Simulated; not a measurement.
Consider As in the A7 type structure (space group R-3m, No. 166; a = 3.7835 Å, c = 10.1093 Å (hexagonal axes); layered).

(Cell as relaxed with PBE-D3(BJ).)

Levels (PAW): PBE-D3(BJ) (420 eV, no SOC); PBEsol-D3(BJ) (420 eV, spin-orbit coupling left out).

Each level relaxes its own structure.

| base | PBE-D3(BJ) | PBEsol-D3(BJ) |
|---|---|---|
| volume per atom | 20.89 Å³ | 19.75 Å³ |
| lattice parameter a | 3.783 Å | 3.745 Å |
| band gap | zero | zero |

Modification: a hydrostatic pressure of 0.7 GPa.

| quantity | PBE-D3(BJ) | PBEsol-D3(BJ) |
|---|---|---|
| c/a ratio | 2.655 | [?] |
| shortest interatomic distance | 2.531 Å | [?] |
| band gap | zero | [?] |

Predict the PBEsol-D3(BJ) column.


- c/a ratio, PBEsol-D3(BJ): 2.593
- shortest interatomic distance, PBEsol-D3(BJ): 2.514 Å
- band gap, PBEsol-D3(BJ): zero

PBE-D3(BJ)'s c/a ratio lies 0.062 above PBEsol-D3(BJ)'s; PBE-D3(BJ)'s shortest interatomic distance lies 0.017 Å above PBEsol-D3(BJ)'s (0.7 %); the two agree on the band gap. Neither level is exact; PBEsol-D3(BJ) is the comparison here, not a measurement.

A case with no gap was solved on a k-mesh chosen for an insulator, which is coarse for it. Load acts through the strain it causes; cell and atoms are relaxed under it. Whether these cells are dynamically stable was not tested.
